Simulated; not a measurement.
A geometry from early in the relaxation of a constructed model of the (000-1) surface of 4H silicon carbide, C-terminated, (√3x√3)R30° Au adatom at T4 (bottom of the slab: 3 H on 3 bottom sites).

Host crystal: 4H silicon carbide, with a band gap (PBE, scalar-relativistic without spin-orbit coupling).

```
CELL_PARAMETERS angstrom
      4.64113     2.67956     0.00000
     -4.64113     2.67956     0.00000
      0.00000     0.00000    28.00000
ATOMIC_POSITIONS crystal
  Si 0.00000 0.33333 0.34487
  Si 0.33333 0.00000 0.34487
  Si 0.66667 0.66667 0.34487
  C  0.00000 0.00000 0.36751
  C  0.33333 0.66667 0.36751
  C  0.66667 0.33333 0.36751
  Si 0.00000 0.00000 0.43547
  Si 0.33333 0.66667 0.43530
  Si 0.66667 0.33333 0.43530
  C  0.00000 0.66592 0.45799
  C  0.33408 0.33408 0.45799
  C  0.66592 0.00000 0.45799
  Si 0.00000 0.66380 0.52615
  Si 0.33621 0.33621 0.52615
  Si 0.66380 0.00000 0.52615
  C  0.00000 0.00000 0.54627
  C  0.33333 0.66667 0.55023
  C  0.66667 0.33333 0.55023
  Si 0.00000 0.00000 0.61356
  Si 0.33333 0.66667 0.61906
  Si 0.66667 0.33333 0.61906
  C  0.00000 0.32548 0.63693
  C  0.32548 0.00000 0.63693
  C  0.67452 0.67452 0.63693
  H  0.00000 0.33325 0.29155
  H  0.33325 0.00000 0.29155
  H  0.66675 0.66675 0.29155
  Au 0.00000 0.00000 0.70103
```

Set-up: 28 atoms, 11.6 Å thick at the start with caps and adatoms (thin: gaps and levels are the slab's own); mesh 6x6x1; 0.025 eV smearing; dipole correction on; one frame; held to the start's symmetry, so lower structures may exist; no spin (no spin-polarised run to compare, though such a face may carry moments), no spin-orbit, no U.

Question: Which of the free atoms feel forces over three tenths of the largest with PBE, and what are they? Held atoms (counted from 1): 1, 2, 3, 4, 5, 6.

Answer: 

```json
[
 {"atom": "Si20", "Fx (eV/Å)": "0.00", "Fy": "0.00", "Fz": "1.23"},
 {"atom": "Si21", "Fx (eV/Å)": "0.00", "Fy": "0.00", "Fz": "1.23"},
 {"atom": "Si19", "Fx (eV/Å)": "0.00", "Fy": "0.00", "Fz": "-0.57"},
 {"atom": "C17", "Fx (eV/Å)": "0.00", "Fy": "0.00", "Fz": "-0.42"},
 {"atom": "C18", "Fx (eV/Å)": "0.00", "Fy": "0.00", "Fz": "-0.42"},
 {"atom": "C22", "Fx (eV/Å)": "0.10", "Fy": "-0.06", "Fz": "-0.36"},
 {"atom": "C23", "Fx (eV/Å)": "-0.10", "Fy": "-0.06", "Fz": "-0.36"},
 {"atom": "C24", "Fx (eV/Å)": "0.00", "Fy": "0.11", "Fz": "-0.36"}
]
```
